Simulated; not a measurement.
A set of cells, compared by their work function (top / bottom face where they differ).

Cell A: a slab of Mo (bcc, Im-3m) cut along (110), 7 atoms, oblique cell of 3.16 × 2.74 Å (7.1 Å²), symmetry Cmmm within 0.02 Å, 13.2 Å thick under 16 Å of vacuum, in-plane vectors held at the crystal's; planes from bottom to top: Mo × 7; all atoms within 0.5 Å of the crystal's sites, in a cell too small to show a reconstruction; spin state with PBE: run without spin, k-point mesh 18×21×1.
```xyz
7
Lattice="3.1611 0.0000 0.0000 1.5806 2.2352 0.0000 0.0000 0.0000 29.4115" Properties=species:S:1:pos:R:3 pbc="T T T"
Mo     0.0000     0.0000     8.0918
Mo     1.5806     0.0000    10.2221
Mo     0.0000     0.0000    12.4693
Mo     1.5806     0.0000    14.7057
Mo     0.0000     0.0000    16.9422
Mo     1.5806     0.0000    19.1893
Mo     0.0000     0.0000    21.3196
```

Cell B: a slab of Mo (bcc, Im-3m) cut along (110), 15 atoms, oblique cell of 6.32 × 2.74 Å (14.1 Å²), symmetry P1 within 0.02 Å, 14.3 Å thick under 16 Å of vacuum, in-plane vectors held at the crystal's; planes from bottom to top: Mo2 × 7 | H; added, foreign or displaced atoms, above the top plane: H bound to 3 Mo at 1.93–2.05 Å; spin state with PBE: run without spin, k-point mesh 9×21×1.
```
Mo14H
1.0
    6.32223     0.00000     0.00000
    1.58056     2.23525     0.00000
    0.00000     0.00000    30.40556
Mo H
14 1
Cartesian
  0.00045  -0.00267   8.08698
  3.16154  -0.00309   8.08717
  4.74184  -0.00323  10.21692
  1.58111  -0.00287  10.21741
  0.00043  -0.00278  12.46541
  3.16169  -0.00339  12.46500
  4.74285  -0.00233  14.70175
  1.58102  -0.00342  14.69993
  0.00070  -0.00349  16.93526
  3.16472  -0.00052  16.93838
  4.74445  -0.01258  19.17306
  1.57922  -0.00056  19.18631
 -0.01122  -0.00472  21.36503
  3.17219  -0.04814  21.32744
  1.57072   0.61535  22.41985
```

All numbers come from an electronic-structure code, plane waves with PAW, its PAW set soft_1, cutoff 420 eV, 500 eV for r2SCAN. The structures are at rest with PBE, within the held lattices; other levels are single points on them. Neutral cells; Fermi-Dirac smearing of at most 0.10 eV in the solids, energies taken to zero width. The lattices are those relaxed with PBE, so at other levels the solids can be strained, which adds to the spread. No structure search was made; lower ones may exist. No correction for cell size. Spin-orbit coupling is left out. A dispersion term ran beside these levels; it doesn't touch the electrons. Vacuum level less Fermi level; the slabs are metallic.

Q: Give the work function (top / bottom face where they differ) (eV) at the level PBE, cell by cell.

A: 
```tsv
system	PBE
A	4.54
B	4.61 / 4.54
```

With PBE the top face's value of B exceeds that of A by 0.07 eV.

Q: Does the picture change with the functional?

A: 
```csv
system,r2SCAN
A,4.58
B,4.63 / 4.57
```

With r2SCAN the top face's value differs by no more than 0.05 eV between the cells.
